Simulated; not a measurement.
Start of a relaxation of fcc Pt (1 1 0) on beta Si3N4 (1 0 0) (film strained to the substrate, faces as cut), prepared with a machine-learned potential:

```xyz
44
Lattice="2.9266 0.0000 -0.0040 2.9266 7.6637 0.3205 0.9355 4.3309 25.5741" Properties=species:S:1:pos:R:3 pbc="T T T"
Si     3.5929     7.8125     6.5706
Si     2.1264     2.6359     5.1946
Si     3.5817     2.9593     2.5195
Si     2.1548     0.6916     1.0700
Si     2.1221     5.6209     4.9934
Si     3.5609     5.8382     2.2815
N      3.5144     4.3298     1.4657
N      2.1291     4.1841     5.9854
N      0.6638     1.7624     5.5831
N      2.1210     2.9238     3.4773
N      0.6898     1.4317     1.6897
N      5.0235     6.7194     1.9177
N      5.0551     7.0271     6.0265
N      3.5835     5.6771     4.0376
Si     3.5965     3.7366    12.9871
Si     5.0740     6.2261    11.9944
Si     3.6044     6.4741     9.2958
Si     2.1379     4.2857     7.7233
Si     5.0688     9.1337    11.7825
Si     0.6769     1.8022     8.7827
N      3.6009     7.9158     8.3115
N      5.0803     7.7413    12.7949
N      3.6116     5.3404    12.3578
N      5.0692     6.4119    10.2443
N      3.6020     5.0696     8.2612
N      2.1397     2.6729     8.3919
N      2.1375     2.9348    12.3987
N      0.6774     1.5369    10.5059
Pt     3.7014     9.3656    16.3702
Pt     3.7064     5.6071    16.2093
Pt     2.2425     3.7173    14.9251
Pt     5.1256     7.5615    14.8459
Pt     3.6324     9.2247    19.2161
Pt     3.6438     5.4353    19.0338
Pt     2.2077     3.5643    17.6203
Pt     5.1561     7.4182    17.6463
Pt     3.7155     9.0780    22.0743
Pt     3.6413     5.2621    21.7958
Pt     2.1542     3.4007    20.3857
Pt     5.0877     7.2649    20.5235
Pt     4.0868     8.8936    25.0086
Pt     3.8142     5.1147    24.4821
Pt     5.2648    10.8484    23.5479
Pt     5.2837     7.1472    23.3771
```

Calculation: PBE (plane waves to 420 eV, PAW). Scalar-relativistic, without spin–orbit coupling; the runs are not spin-polarised. Its k-point mesh 9×4×1, Fermi–Dirac width 0.05 eV.

Held fixed: cell quantities a, b, gamma; free forces relaxed under 0.04 eV/Å.

Q: What does it relax into, and how much energy is released?

A: The energy falls by 0.343 eV, and the end has space group P1.

```xyz
44
Lattice="2.9261 0.0023 -0.0546 2.9266 7.6639 0.3168 0.4964 4.4876 25.5486" Properties=species:S:1:pos:R:3 pbc="T T T"
Si     3.3417     7.8356     6.5320
Si     1.8571     2.6807     5.1658
Si     3.2695     3.0948     2.4596
Si     1.7797     0.8271     0.9616
Si     1.8498     5.6582     4.9535
Si     3.2608     6.0016     2.2464
N      3.2444     4.4803     1.4135
N      1.8703     4.2326     5.9541
N      0.4021     1.8025     5.5825
N      1.8246     3.0234     3.4500
N      0.3281     1.6225     1.5832
N      4.7169     6.8798     1.8867
N      4.7953     7.0452     5.9660
N      3.2948     5.7140     3.9739
Si     3.4650     3.7102    12.8874
Si     4.9076     6.1998    11.9205
Si     3.3943     6.5401     9.2678
Si     1.9029     4.3627     7.6891
Si     4.9018     9.1061    11.7066
Si     0.4613     1.8537     8.7384
N      3.3743     7.9657     8.2671
N      4.9217     7.7211    12.7535
N      3.4515     5.3220    12.2810
N      4.8752     6.4866    10.1928
N      3.3754     5.1554     8.2006
N      1.9163     2.7320     8.3219
N      1.9917     2.9131    12.3193
N      0.4940     1.5106    10.4541
Pt     3.5247     9.4547    16.3512
Pt     3.5252     5.6782    16.2031
Pt     2.0366     3.7968    14.9177
Pt     4.9603     7.6394    14.7984
Pt     3.5802     9.3108    19.2339
Pt     3.5790     5.5437    19.0044
Pt     2.0937     3.6428    17.6447
Pt     5.0138     7.5236    17.5849
Pt     3.6395     9.1614    22.1296
Pt     3.6307     5.3807    21.7529
Pt     2.1432     3.4791    20.3932
Pt     5.0689     7.3758    20.4804
Pt     3.6980     9.0488    24.9172
Pt     3.6829     5.2248    24.4795
Pt     5.1275    11.0083    23.5094
Pt     5.1279     7.2324    23.3662
```
